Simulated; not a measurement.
Consider a 32-atom cell of (Ga,In)P started in the zinc blende structure, site fractions Ga 0.500, In 0.500, short-range order -0.08 in the first shell of the mixed sites (0 is random, a negative value favours unlike neighbours), space group Fmm2 at the end, an ordered arrangement that its symmetry holds. Its start:

```xyz
32
Lattice="-5.6934 5.6934 5.6949 5.6934 -5.6934 5.6949 5.6940 5.6940 -5.6949" Properties=species:S:1:pos:R:3 pbc="T T T"
Ga     5.7172     2.8238    -2.9124
In     5.6828    -0.0106    -0.0870
In     5.7080    -2.8949     2.8545
In     2.9080     5.6329    -2.7977
Ga    -0.0039    -0.0554     0.0174
Ga     2.8509     2.9024     0.0174
In     2.7986     0.0145     2.8545
In     5.6329     2.9080     2.8971
In     2.8576    -2.8358     5.6079
Ga     0.0574     5.7508     0.0604
In     0.0484     2.8324     2.8545
Ga     2.8238     5.7172     2.7824
Ga    -0.0554    -0.0039     5.7123
Ga     2.9024     2.8509     5.7123
In    -2.8610     5.7419     2.8545
Ga    -2.9038     2.7896     5.7552
P      1.2305    -1.4236     4.2517
P      7.1172     1.4238     1.4545
P      1.3940     4.2761    -1.2698
P     -1.4291     1.4530     4.4251
P      1.4235     1.4235     1.2467
P      4.1842     4.3568     1.3605
P      4.2761     1.3940     4.4251
P     -4.2404     4.2643     4.4251
P     -1.3517     4.3418     1.3595
P      1.4238     7.1172     1.4495
P      1.6165     4.2706     4.2517
P      4.2698    -4.4629     4.2517
P      1.4235     1.4235     6.9416
P      4.3568     4.1842    -4.3343
P      4.2706     1.6165    -1.4431
P      4.1987    -1.4948     1.3595
```

The mixing enthalpy is taken against the end members in the zinc blende type, relaxed in the same cell and mesh.

All values below come from PBE (plane waves to 420 eV, PAW). No spin–orbit coupling; PBE gaps are too small against experiment. Its k-point mesh 3×3×3, Fermi–Dirac width 0.01 eV.

| end member | weight | volume per atom (Å³) | PBE gap (eV) |
|---|---|---|---|
| GaP | 0.500 | 20.88 | 1.57 |
| InP | 0.500 | 26.46 | 0.44 |

Question: Predict the alloy's volume, bond lengths, mixing enthalpy and gap.

Answer: 
- volume per atom = 23.53 Å³
- Ga–P bonds = 2.410 Å on average, from 2.379 to 2.436 (32)
- In–P bonds = 2.559 Å on average, from 2.539 to 2.579 (32)
- mixing enthalpy per site of the mixed sublattice = 40 meV
- departure of the mean lattice parameter from Vegard's line = under 0.15 %, inside the noise of the relaxations
- PBE gap over the mesh and listed points off it = 0.84 eV
